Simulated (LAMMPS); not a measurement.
LAMMPS 22 Jul 2025, classical MD, EAM (Cu_mishin1.eam.alloy): Cu, 2916000 atoms.

```yaml
potential: EAM, Cu_mishin1.eam.alloy
copies_of_the_repeat_unit: 90×90×90
shape (slab and sphere leave vacuum in the box): bulk
temperature: 800 K
neighbor_skin: 2 Å
neigh_modify: every 1 delay 0 check yes
thermo: 10
newton: on (default)
atom_modify sort (bins of 2 Å where set): 1000 (default)
comm_style: brick (default)
box: 325.4 × 325.4 × 325.4 Å
start: generated fcc lattice, warmed in an untimed run
compared_values: energy and forces of the first step, drift over the run
```

Machine: one whole node, Arm Neoverse V2, 96 cores on 1 socket, no SMT, 1 L3 cache group.

Times are wall-clock medians of two to five runs, from launch to exit, with nothing else on the machine. Unless noted, each process is bound to its own block of adjacent cores. The build: PyPI wheel: MPICH, OPENMP and OPT packages; another build can shift the numbers. Scratch files lie in a memory file system. A preparatory run goes ahead and isn't timed.

First run (48 ranks, task = MD, nve, steps = 100, timestep = 1 fs):

```
Loop time of 7.9937 on 48 procs for 100 steps with 2916000 atoms

Performance: 1.081 ns/day, 22.205 hours/ns, 12.510 timesteps/s, 36.479 Matom-step/s
98.7% CPU use with 48 MPI tasks x 1 OpenMP threads

MPI task timing breakdown:
Section |  min time  |  avg time  |  max time  |%varavg| %total
---------------------------------------------------------------
Pair    | 7.4344     | 7.4821     | 7.5329     |   1.0 | 93.60
Neigh   | 0.088989   | 0.090585   | 0.094036   |   0.4 |  1.13
Comm    | 0.13102    | 0.18267    | 0.23142    |   6.7 |  2.29
Output  | 0.0038887  | 0.0045782  | 0.0055873  |   0.5 |  0.06
Modify  | 0.11165    | 0.13798    | 0.15098    |   2.1 |  1.73
Other   |            | 0.09576    |            |       |  1.20

Nlocal:          60750 ave       60868 max       60575 min
Histogram: 1 1 2 5 6 9 10 3 4 7
Nghost:        39644.9 ave       39808 max       39522 min
Histogram: 4 3 5 8 12 8 5 1 0 2
Neighs:    4.43839e+06 ave 4.47758e+06 max 4.40069e+06 min
Histogram: 7 5 5 7 1 1 5 6 5 6

Total # of neighbors = 2.1304269e+08
Ave neighs/atom = 73.059907
Neighbor list builds = 1
Dangerous builds = 0
```

Second run:

```
Loop time of 31.7051 on 48 procs for 400 steps with 2916000 atoms

Performance: 0.273 ns/day, 88.070 hours/ns, 12.616 timesteps/s, 36.789 Matom-step/s
98.8% CPU use with 48 MPI tasks x 1 OpenMP threads

MPI task timing breakdown:
Section |  min time  |  avg time  |  max time  |%varavg| %total
---------------------------------------------------------------
Pair    | 29.741     | 29.934     | 30.141     |   1.9 | 94.42
Neigh   | 0.08918    | 0.090689   | 0.099484   |   0.5 |  0.29
Comm    | 0.51291    | 0.72459    | 0.92974    |  12.8 |  2.29
Output  | 0.016795   | 0.018305   | 0.019651   |   0.5 |  0.06
Modify  | 0.42795    | 0.55274    | 0.61913    |   4.9 |  1.74
Other   |            | 0.3843     |            |       |  1.21

Nlocal:          60750 ave       60864 max       60578 min
Histogram: 1 1 2 5 5 10 9 3 5 7
Nghost:        39645.2 ave       39805 max       39528 min
Histogram: 5 3 4 10 10 8 4 1 1 2
Neighs:    4.43838e+06 ave 4.47723e+06 max 4.40058e+06 min
Histogram: 7 5 4 8 0 2 5 6 4 7

Total # of neighbors = 2.1304214e+08
Ave neighs/atom = 73.059721
Neighbor list builds = 1
Dangerous builds = 0
```

Q: Read it off the two logs: which of these changes turns the first run into the second?
A. task = MD, langevin
B. steps = 400, timestep = 0.25 fs
C. task = MD, nvt
D. steps = 20, timestep = 5 fs

A: B, steps = 400, timestep = 0.25 fs. The largest move is in pair forces (Pair): 7.5 s to 30 s. The steps go from 100 to 400. The other changes gave 8.8 s (task = MD, nvt), 2.4 s (steps = 20, timestep = 5 fs), 8.9 s (task = MD, langevin), against 32 s here and 8.7 s at first.
